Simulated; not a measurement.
## NbAs: isotropic strain −2.35 %

Start from NbAs (space group I4_1md, No. 109; a = 3.458 Å, c = 11.764 Å; relaxed with 0.1 eV smearing).

The change: the cell is scaled by 0.9765 in all directions; the atoms relax in the strained cell.

All numbers come from plane-wave PAW DFT at the r2SCAN level (unnamed code 500 eV), scalar-relativistic without spin-orbit coupling. k-mesh 23×23×23 (Γ-centred); smearing 0.1 eV (Fermi–Dirac).

Volume per atom: 16.38 Å³ (base 17.59 Å³)
Space group: I4_1md (No. 109) (base I4_1md (No. 109))
Shortest interatomic distance: 2.564 Å (base 2.624 Å)
Energy relative to the base (free energy F): +51 meV/atom
Pressure (mean of the normal stresses, compression positive): 14.4 GPa (base 0.0 GPa)
Band gap: zero (base zero)

Final structure:

```xyz
4
Lattice="-1.6886 1.6886 5.7436 1.6886 -1.6886 5.7436 1.6886 1.6886 -5.7436" Properties=species:S:1:pos:R:3 pbc="T T T"
Nb     0.0000     0.0000    11.4756
Nb     0.0000     1.6886     2.8602
As     0.0000     0.0000     4.7903
As     1.6886     0.0000     1.9185
```

Stability against distortions was not tested. All final runs are without spin polarisation. The zero gap of unstrained NbAs is a property of the material, which is a Weyl semimetal; its Weyl points need spin-orbit coupling, which is left out here.
